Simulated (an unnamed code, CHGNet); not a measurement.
**Segregation of Sc: Al (fcc), Σ5 (310) [001] symmetric tilt**

One Sc atom replaces one Al atom in a bicrystal of 28 atoms (one solute to 26 Å² of one boundary, a high coverage); atoms relaxed, cell held. Energies count from the site farthest from both boundaries, which lies only 4.3 Å away; negative means that the solute is drawn to the site. The cell is neutral. 

Levels: PBE (unnamed code, plane waves, PAW) and the machine-learned potential CHGNet 0.3.0. No spin-orbit coupling.

| distance (Å) | PBE (eV) | CHGNet (eV) |
|---|---|---|
| 0.00 | -0.42 | -0.08 |
| 0.00 | 0.43 | 0.35 |
| 1.30 | 0.36 | 0.24 |
| 1.79 | 0.12 | 0.13 |
| 4.34 | 0.00 | 0.00 |
